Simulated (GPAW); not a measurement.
GPAW is run on MoSe2 (P6_3/mmc, 6 atoms in the cell), and the run fails. The aim is a self-consistent single point with DFT PBE, plane waves, GPAW PAW datasets PBE (gpaw-data 1.0.1).

Cell that was meant: a = 3.2582 Å, b = 3.2582 Å, c = 13.6134 Å, α = 90.00°, β = 90.00°, γ = 120.00°.

Part of the input:

```python
                         [-0.000001, 1.881117, 5.022651],
                         [1.629096, 0.940557, 8.590713],
                         [1.629096, 0.940557, 11.829333],
                         [-0.000001, 1.881117, 1.784031]])

calc = GPAW(mode=PW(600),
            xc='PBE',
```

Output (repeated stretches shortened):

```
Input parameters:
  convergence: {bands: -2}
  kpts: {gamma: True,
         size: (5, 5, 2)}
  maxiter: 150
  mode: {ecut: 600.0,
         name: pw}
  nbands: -4
  occupations: {name: fixed-uniform}
  symmetry: {symmorphic: False,
             tolerance: 0.0005}
  xc: PBE

species:
  Mo:
    name: Molybdenum
    Z: 42.0
    valence: 14
    core: 28
    charge: 0.0
    file: Mo.PBE.gz

    # Using partial waves for Mo as LCAO basis

  Se:
    name: Selenium
    Z: 34.0
    valence: 6
    core: 28
    charge: 0.0
    file: Se.PBE.gz

    # Using partial waves for Se as LCAO basis

Reference energy: -484682.273785  # eV

Spin-paired calculation

Convergence criteria:
 Maximum [total energy] change in last 3 cyles: 0.0005 eV / valence electron
 Maximum integral of absolute [dens]ity change: 0.0001 electrons / valence electron
 Maximum integral of absolute [eigenst]ate change: 4e-08 eV^2 / valence electron
 Maximum number of scf [iter]ations: 150

Traceback (most recent call last):
   [... frames left out ...]
ValueError: K-points can only be used with PBCs!
```

**Question.** Read the log: what does the program object to, and what is the fix?

**Answer.** The fault is periodic boundary conditions left out; here the program stops on it instead of giving results. To fix it, switch periodicity on. The program stopped before any SCF iteration.

An input that runs soundly differs in these lines (not the only fix; some lines may just follow from the change or write a value another way):
```diff
-                         [-0.000001, 1.881117, 1.784031]])
+                         [-0.000001, 1.881117, 1.784031]],
+              pbc=True)
```

With that input, the run converged in 131 iterations: free energy E − TS (from the program's reference atoms) -40.3305 eV; pressure 9.24 GPa; largest force (vector length) 1.224 eV/Å (DFT PBE, plane waves, GPAW PAW datasets PBE (gpaw-data 1.0.1)).

On the sound input: the starting cell comes from a database of computed structures (which also holds hypothetical and non-ambient phases and stackings), without a prior relaxation at this level. Its lattice was rescaled by a random factor within 2.5 % of one. Spin polarisation is off. With a pressure of about 9 GPa the cell is away from its equilibrium volume at this level. Forces in this geometry exceed 1 eV/Å.
